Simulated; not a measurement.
System: interstitial Cu in corundum (charge state +1). Computed with PBE, PAW (plane waves to 420 eV).

270-site cell at the relaxed PBE lattice, the Γ point alone, smearing 0.01 eV, spin-restricted, no finite-size correction. Energies are static. The charge state is imposed; whether it is stable for some Fermi level was not computed. Sites that were not tried may lie lower.

Barriers: single points on a 2×2×2 k-point mesh shifted by half a step along c at the bands' geometries.

Relaxed starting cell (atoms counted from 1):

```xyz
271
Lattice="14.4263 0.0000 0.0000 -7.2131 12.4935 0.0000 0.0000 0.0000 13.1251" Properties=species:S:1:pos:R:3 pbc="T T T"
Al    -0.0011     0.0022     4.7502
Al    -2.4107     4.1732     4.6269
Al    -4.8067     8.3241     4.6260
Al     4.8152     0.0034     4.6262
Al     2.4084     4.1730     4.6255
Al    -0.0012     8.3314     4.6222
Al     9.6084     0.0033     4.6257
Al     7.2121     4.1668     4.6274
Al     4.8052     8.3238     4.6269
Al     2.4313     1.3998     2.4516
Al    -0.0024     5.5613     2.4374
Al    -2.4002     9.7178     2.4370
Al     7.2150     1.3922     2.4385
Al     4.8080     5.5511     2.4386
Al     2.3989     9.7153     2.4373
Al    11.9976     1.4105     2.4527
Al     9.6135     5.5568     2.4386
Al     7.2064     9.6903     2.4527
Al    -0.0017     2.7978     4.1442
Al    -2.4041     6.9457     4.1301
Al    -4.7931    11.0988     4.1436
Al     4.8145     2.7807     4.1335
Al     2.4006     6.9433     4.1299
Al    -0.0002    11.1053     4.1296
Al     9.6111     2.7833     4.1342
Al     7.2109     6.9362     4.1341
Al     4.7914    11.0974     4.1440
Al     2.4183     1.4057     6.3139
Al    -0.0004     5.5646     6.3159
Al    -2.3977     9.7142     6.3159
Al     7.2126     1.3897     6.3184
Al     4.8070     5.5547     6.3186
Al     2.3945     9.7153     6.3160
Al    12.0001     1.3958     6.3141
Al     9.6169     5.5558     6.3189
Al     7.2181     9.6987     6.3147
O      3.3417     0.0020     3.2959
O      0.9305     4.1651     3.2768
O     -1.4727     8.3317     3.2816
O      8.1452     0.0012     3.2830
O      5.7407     4.1664     3.2852
O      3.3337     8.3287     3.2837
O     12.9404     0.0219     3.3374
O     10.5468     4.1684     3.2835
O      8.1456     8.3247     3.2846
O      0.7580     1.2789     3.3365
O     -1.6705     5.4447     3.2839
O     -4.0754     9.6079     3.2766
O      5.5462     1.2779     3.2828
O      3.1384     5.4416     3.2831
O      0.7354     9.6057     3.2818
O     10.3456     1.2795     3.2846
O      7.9475     5.4412     3.2851
O      5.5404     9.6008     3.2964
O      1.4719     2.7881     5.4714
O     -0.9336     6.9449     5.4688
O     -3.3325    11.1054     5.4722
O      6.2819     2.7790     5.4726
O      3.8748     6.9413     5.4715
O      1.4707    11.1063     5.4690
O     11.0840     2.7817     5.4692
O      8.6836     6.9411     5.4719
O      6.2735    11.0979     5.4943
O     -0.7380     4.0589     5.4725
O     -3.1401     8.2183     5.4692
O     -5.5345    12.3820     5.4939
O      4.0738     4.0541     5.4717
O      1.6661     8.2166     5.4689
O     -0.7352    12.3829     5.4711
O      8.8793     4.0550     5.4727
O      6.4755     8.2124     5.4695
O      4.0630    12.3786     5.4715
O     -0.7422     1.5136     5.4943
O     -3.1426     5.6698     5.4716
O     -5.5384     9.8275     5.4714
O      4.0768     1.5064     5.4690
O      1.6665     5.6692     5.4689
O     -0.7352     9.8323     5.4688
O      8.8789     1.5052     5.4717
O      6.4753     5.6665     5.4725
O      4.0671     9.8292     5.4727
O     -1.6723     2.8974     3.2959
O     -4.0732     7.0575     3.2831
O     -6.4889    11.2009     3.3371
O      3.1444     2.8965     3.2844
O      0.7347     7.0568     3.2816
O     -1.6664    11.2204     3.2834
O      7.9483     2.8925     3.2852
O      5.5432     7.0537     3.2833
O      3.1416    11.2213     3.2770
Al     2.4199     1.4005     8.9846
Al     0.0004     5.5619     8.9943
Al    -2.3998     9.7149     8.9943
Al     7.2106     1.3928     8.9983
Al     4.8105     5.5547     8.9986
Al     2.3969     9.7174     8.9945
Al    12.0041     1.3994     8.9845
Al     9.6153     5.5527     8.9987
Al     7.2134     9.7007     8.9852
Al    -0.0065     2.7994     6.8142
Al    -2.4054     6.9425     6.8098
Al    -4.7887    11.1023     6.8141
Al     4.8163     2.7825     6.8118
Al     2.4042     6.9433     6.8096
Al    -0.0017    11.1082     6.8093
Al     9.6085     2.7840     6.8123
Al     7.2116     6.9337     6.8125
Al     4.7929    11.0923     6.8143
Al    -0.0010     0.0029     8.3782
Al    -2.4082     4.1741     8.5028
Al    -4.8042     8.3251     8.5017
Al     4.8156     0.0010     8.5024
Al     2.4061     4.1742     8.5014
Al    -0.0010     8.3314     8.5009
Al     9.6083     0.0009     8.5014
Al     7.2122     4.1667     8.5062
Al     4.8031     8.3250     8.5029
Al     0.0048     2.8076    10.6767
Al    -2.4020     6.9414    10.6900
Al    -4.7871    11.0881    10.6760
Al     4.8122     2.7824    10.6916
Al     2.4030     6.9467    10.6901
Al    -0.0042    11.1056    10.6901
Al     9.6109     2.7806    10.6913
Al     7.2139     6.9372    10.6915
Al     4.7799    11.0987    10.6763
O      0.9375     1.4003     7.6340
O     -1.4725     5.5569     7.6570
O     -3.8728     9.7164     7.6595
O      5.7405     1.3919     7.6597
O      3.3366     5.5570     7.6573
O      0.9297     9.7192     7.6560
O     10.5436     1.3927     7.6563
O      8.1449     5.5531     7.6600
O      5.7394     9.7101     7.6574
O      3.1440     2.6690     7.6561
O      0.7359     6.8317     7.6560
O     -1.6677    10.9928     7.6568
O      7.9465     2.6657     7.6601
O      5.5450     6.8287     7.6600
O      3.1346    10.9918     7.6597
O     12.7493     2.6707     7.6571
O     10.3539     6.8280     7.6574
O      7.9534    10.9842     7.6344
O      1.4838    -0.0172     9.7911
O     -0.9344     4.1735     9.8439
O     -3.3356     8.3294     9.8452
O      6.2793     0.0033     9.8454
O      3.8777     4.1693     9.8448
O      1.4708     8.3316     9.8432
O     11.0823     0.0026     9.8324
O      8.6838     4.1664     9.8468
O      6.2806     8.3333     9.8518
O     -0.7261     1.2975     9.7907
O     -3.1416     5.4403     9.8454
O     -5.5424     9.6002     9.8321
O      4.0698     1.2768     9.8516
O      1.6681     5.4443     9.8451
O     -0.7366     9.6053     9.8431
O      8.8773     1.2778     9.8446
O      6.4766     5.4416     9.8468
O      4.0670     9.6017     9.8441
O      1.6707     2.8975     9.8320
O     -0.7361     7.0567     9.8433
O     -3.1347    11.2187     9.8438
O      6.4762     2.8928     9.8468
O      4.0731     7.0565     9.8456
O      1.6649    11.2203     9.8450
O     11.2864     2.8903     9.8514
O      8.8818     7.0534     9.8449
O      6.4535    11.2198     9.7916
O      3.1478     0.1196     7.6572
O      0.7356     4.2860     7.6592
O     -1.6680     8.4430     7.6563
O      7.9461     0.1152     7.6572
O      5.5451     4.2814     7.6598
O      3.1376     8.4439     7.6571
O     12.7454     0.1161     7.6343
O     10.3512     4.2796     7.6599
O      7.9489     8.4389     7.6564
Al     0.0025     2.8360     0.2540
Al    -2.4080     6.9431     0.2479
Al    -4.7614    11.0752     0.2538
Al     4.8273     2.7914     0.2512
Al     2.4049     6.9410     0.2482
Al    -0.0005    11.1100     0.2481
Al     9.5956     2.7889     0.2507
Al     7.2140     6.9195     0.2510
Al     4.7553    11.0815     0.2538
Al    -0.0006     0.0025    10.9168
Al    -2.4090     4.1710    11.1851
Al    -4.8031     8.3197    11.1804
Al     4.8136     0.0036    11.1846
Al     2.4103     4.1779    11.1804
Al    -0.0012     8.3312    11.1789
Al     9.6034     0.0029    11.1806
Al     7.2121     4.1666    11.1866
Al     4.8062     8.3258    11.1850
Al     2.4551     1.4159    12.8743
Al    -0.0026     5.5784    12.8780
Al    -2.3842     9.7093    12.8776
Al     7.2112     1.3878    12.8807
Al     4.8062     5.5569    12.8806
Al     2.3833     9.7061    12.8778
Al    11.9733     1.4221    12.8754
Al     9.6193     5.5554    12.8806
Al     7.2085     9.6612    12.8750
Al    -0.0021     0.0033     2.2116
Al    -2.4115     4.1786     1.9481
Al    -4.8054     8.3271     1.9441
Al     4.8209     0.0016     1.9477
Al     2.4049     4.1724     1.9437
Al    -0.0015     8.3316     1.9422
Al     9.6104     0.0008     1.9435
Al     7.2125     4.1667     1.9495
Al     4.8007     8.3199     1.9480
O     -1.4618     2.7731    12.0357
O     -3.8751     6.9401    12.0326
O     -6.2791    11.0370    11.9629
O      3.3487     2.7941    12.0298
O      0.9339     6.9491    12.0297
O     -1.4736    11.1081    12.0315
O      8.1393     2.7801    12.0354
O      5.7412     6.9436    12.0350
O      3.3225    11.1002    12.0333
O      0.7355     4.0684    12.0329
O     -1.6655     8.2128    12.0297
O     -4.0834    12.3754    12.0364
O      5.5478     4.0574    12.0354
O      3.1402     8.2183    12.0318
O      0.7316    12.3818    12.0324
O     10.3525     4.0522    12.0348
O      7.9551     8.1985    12.0297
O      5.4832    12.4153    11.9636
O      3.8884     1.3977     1.0949
O      1.4700     5.5546     1.0933
O     -0.9279     9.7178     1.0925
O      8.6851     1.3900     1.0964
O      6.2774     5.5488     1.0983
O      3.8622     9.7036     1.0986
O     13.4904     1.4595     1.1642
O     11.0864     5.5578     1.0958
O      8.6728     9.7240     1.0919
O      1.6684     2.6534     1.0916
O     -0.7382     6.8353     1.0928
O     -3.1214    10.9905     1.0980
O      6.4827     2.6664     1.0983
O      4.0704     6.8262     1.0956
O      1.6683    10.9934     1.0933
O     11.2722     2.6732     1.0951
O      8.8807     6.8307     1.0964
O      6.4160    10.9572     1.1654
O      1.7288     0.0825     1.1652
O     -0.7439     4.2989     1.0983
O     -3.1416     8.4460     1.0931
O      6.4798     0.1163     1.0955
O      4.0709     4.2797     1.0966
O      1.6631     8.4408     1.0927
O     11.2943     0.1225     1.0921
O      8.8765     4.2851     1.0984
O      6.4754     8.4293     1.0949
O      0.7943     1.5399    11.9627
O     -1.6692     5.6674    12.0318
O     -4.0607     9.8249    12.0329
O      5.5428     1.5047    12.0349
O      3.1408     5.6717    12.0325
O      0.7287     9.8317    12.0295
O     10.3333     1.5072    12.0297
O      7.9493     5.6626    12.0355
O      5.5426     9.8447    12.0362
Cu     0.0006    -0.0015     0.0019
```
Cell charge +1.

End state 1 differs by these moves (Å; atoms that move under 0.08 Å are left out):

```csv
atom,element,Δx,Δy,Δz
1,Al,-0.03,-0.05,-0.09
16,Al,-0.01,-0.11,-0.02
19,Al,0.00,-0.02,0.30
38,O,-0.10,-0.09,-0.04
46,O,-0.03,0.13,-0.09
82,O,0.14,-0.07,-0.05
100,Al,0.01,-0.02,0.15
109,Al,-0.01,-0.02,0.12
158,O,0.05,0.04,-0.07
169,O,-0.07,0.02,-0.09
181,Al,0.01,-0.09,1.77
190,Al,0.01,-0.02,0.24
199,Al,-0.12,-0.02,-0.03
208,Al,0.01,-0.10,-0.27
209,Al,-0.08,0.02,0.00
212,Al,0.07,0.04,-0.01
217,O,-0.22,-0.09,-0.26
219,O,0.00,0.06,0.07
226,O,0.04,0.18,-0.23
234,O,0.07,-0.03,0.09
241,O,0.01,-0.13,0.06
244,O,0.04,0.03,0.13
252,O,0.05,0.01,-0.07
253,O,-0.07,0.05,-0.06
254,O,-0.04,-0.01,0.15
262,O,0.02,-0.10,-0.09
271,Cu,-0.15,2.95,-0.18
```

What is the computed forward and backward barriers to end state 1 (PBE, PAW)?

forward 1.63 eV, backward 0.70 eV; at the saddle point atom 271 has neighbours Al at 2.27, Al at 2.34; O at 1.87, O at 1.88, O at 2.06, O at 2.22 Å. The saddle point's order was not checked.

End state 2 differs by these moves (Å; atoms that move under 0.08 Å are left out):

| atom | element | Δx | Δy | Δz |
|---|---|---|---|---|
| 1 | Al | 0.02 | 0.02 | -0.11 |
| 27 | Al | 0.02 | 0.01 | 0.26 |
| 54 | O | 0.06 | -0.03 | 0.06 |
| 90 | O | -0.06 | -0.03 | 0.08 |
| 108 | Al | 0.02 | 0.02 | 0.12 |
| 109 | Al | 0.02 | 0.00 | 0.12 |
| 126 | Al | 0.03 | 0.01 | -0.11 |
| 189 | Al | 0.05 | 0.03 | -0.27 |
| 190 | Al | 0.02 | 0.01 | 0.26 |
| 208 | Al | 0.05 | 0.03 | -0.27 |
| 219 | O | 0.00 | 0.07 | 0.06 |
| 240 | O | 0.01 | -0.05 | -0.07 |
| 241 | O | -0.01 | -0.07 | -0.07 |
| 252 | O | 0.12 | 0.07 | -0.14 |
| 253 | O | -0.04 | 0.04 | -0.07 |
| 259 | O | -0.07 | 0.03 | -0.07 |
| 262 | O | -0.06 | -0.04 | 0.08 |
| 271 | Cu | -2.40 | -1.39 | 2.19 |

What is the computed forward and backward barriers to end state 2 (PBE, PAW)?

forward 2.27 eV, backward 2.27 eV; at the saddle point atom 271 has neighbours Al at 2.09, Al at 2.20; O at 1.78, O at 1.87, O at 1.92, O at 2.18 Å. The saddle point's order was not checked.
